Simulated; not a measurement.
## A computed series for ZnS: response to strain

Start from ZnS in the zinc blende structure (space group F-43m, No. 216; a = 5.2968 Å). Axes: x, y, z lie along the cube axes.

Strains are applied to the cell and any free atomic positions relax; under biaxial strain the out-of-plane vector relaxes too.

All numbers come from LDA, scalar-relativistic without spin-orbit coupling.

| case | band gap | ratio −ε⊥/ε∥ |
|---|---|---|
| base | 2.13 eV | – |
| biaxial strain −2.50 %, plane normal [111], relaxed out of plane | 2.14 eV | 0.69 |
| biaxial strain −2.08 %, plane normal [111], relaxed out of plane | 2.14 eV | 0.68 |
| biaxial strain −1.25 %, plane normal [111], relaxed out of plane | 2.15 eV | 0.67 |
| biaxial strain +0.42 %, plane normal [111], relaxed out of plane | 2.07 eV | – |
| biaxial strain +0.83 %, plane normal [111], relaxed out of plane | 2.02 eV | 0.66 |
| biaxial strain +1.25 %, plane normal [111], relaxed out of plane | 1.97 eV | 0.65 |
| biaxial strain +1.67 %, plane normal [111], relaxed out of plane | 1.92 eV | 0.65 |
| biaxial strain +2.08 %, plane normal [111], relaxed out of plane | ? | 0.64 |
| biaxial strain +2.50 %, plane normal [111], relaxed out of plane | 1.82 eV | 0.64 |

### Question
Some entries are withheld; estimate them.

### Answer

- biaxial strain +2.08 %, plane normal [111], relaxed out of plane, band gap: 1.87 eV

Stability against distortions was not tested.
